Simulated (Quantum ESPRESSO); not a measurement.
A self-consistent single point of CoSb3 (Im-3, 16 atoms in the cell) with Quantum ESPRESSO.

Method of the run: PBE, PSlibrary ultrasoft (PBE) pseudopotentials (plane waves; Quantum ESPRESSO).

```
CELL_PARAMETERS angstrom
     -4.52660     4.52660     4.52660
      4.52660    -4.52660     4.52660
      4.52660     4.52660    -4.52660
ATOMIC_POSITIONS crystal
  Co 0.00000 0.00000 0.50000
  Co 0.50000 0.50000 0.50000
  Co 0.00000 0.50000 0.00000
  Co 0.50000 0.00000 0.00000
  Sb 0.84126 0.17511 0.33385
  Sb 0.15874 0.82489 0.66615
  Sb 0.84126 0.50741 0.66615
  Sb 0.15874 0.49259 0.33385
  Sb 0.33385 0.84126 0.17511
  Sb 0.66615 0.15874 0.82489
  Sb 0.66615 0.84126 0.50741
  Sb 0.33385 0.15874 0.49259
  Sb 0.17511 0.33385 0.84126
  Sb 0.82489 0.66615 0.15874
  Sb 0.50741 0.66615 0.84126
  Sb 0.49259 0.33385 0.15874
```

Reference input (self-consistent single point, DFT, PBE, plane waves, PSlibrary ultrasoft (PBE) pseudopotentials): ecutwfc = 50 Ry; ecutrho = 300 Ry; occupations = smearing; smearing = fd; degauss = 0.0073499 Ry; potentials = {Co: Co.pbe-n-rrkjus_psl.1.0.0.UPF, Sb: Sb.pbe-n-rrkjus_psl.1.0.0.UPF}; K_POINTS = automatic 4 4 4 0 0 0; conv_thr = 1e-11 Ry. This run's input differs from it in these lines:

```diff
@@ -15,4 +15,4 @@
     occupations = 'smearing'
-    smearing = 'fd'
-    degauss = 0.0073499
+    smearing = 'mp'
+    degauss = 0.02205
 /
```

Log, with long lists cut:

```
     Self-consistent Calculation

     iteration #  1     ecut=    50.00 Ry     beta= 0.70

     total energy              =    -535.96094625 Ry
     estimated scf accuracy    <       9.70927972 Ry

     iteration #  2     ecut=    50.00 Ry     beta= 0.70

     total energy              =    -535.26971596 Ry
     estimated scf accuracy    <     185.19423145 Ry

     iteration #  3     ecut=    50.00 Ry     beta= 0.70

     total energy              =    -543.31661244 Ry
     estimated scf accuracy    <       6.89224873 Ry

   [... 31 blocks of this kind left out ...]

     iteration # 35     ecut=    50.00 Ry     beta= 0.70

     total energy              =    -543.42749754 Ry
     estimated scf accuracy    <          1.2E-11 Ry

     iteration # 36     ecut=    50.00 Ry     beta= 0.70
     End of self-consistent calculation

     the Fermi energy is     8.1891 ev

!    total energy              =    -543.42749754 Ry
     estimated scf accuracy    <          1.4E-12 Ry
     smearing contrib. (-TS)   =       0.00499150 Ry
     internal energy E=F+TS    =    -543.43248904 Ry

     convergence has been achieved in  36 iterations

     Forces acting on atoms (cartesian axes, Ry/au):

     atom    1 type  1   force =    -0.00000000   -0.00000000   -0.00000000
     atom    2 type  1   force =     0.00000000    0.00000000    0.00000000
     atom    3 type  1   force =     0.00000000    0.00000000    0.00000000
     atom    4 type  1   force =     0.00000000    0.00000000    0.00000000
     atom    5 type  2   force =    -0.00046612    0.00000000   -0.00235279
   [... lines left out ...]

     Total force =     0.008309     Total SCF correction =     0.000001

          total   stress  (Ry/bohr**3)                   (kbar)     P=       15.69
   0.00010664  -0.00000000  -0.00000000           15.69       -0.00       -0.00
  -0.00000000   0.00010664  -0.00000000           -0.00       15.69       -0.00
  -0.00000000  -0.00000000   0.00010664           -0.00       -0.00       15.69

   JOB DONE.
```

The run converged in 36 iterations. Against the reference run the free energy rises by 1.1 meV/atom, the pressure hardly changes (1.64 to 1.57 GPa) and the largest force goes from 0.070 to 0.062 eV/Å. The full log also holds: “c_bands:  1 eigenvalues not converged”.

The starting cell comes from a database of computed structures (which also holds hypothetical and non-ambient phases and stackings), without a prior relaxation at this level. Spin-orbit coupling is off. Spin polarisation is off.

Cost on one core of a shared machine: roughly 9 min.
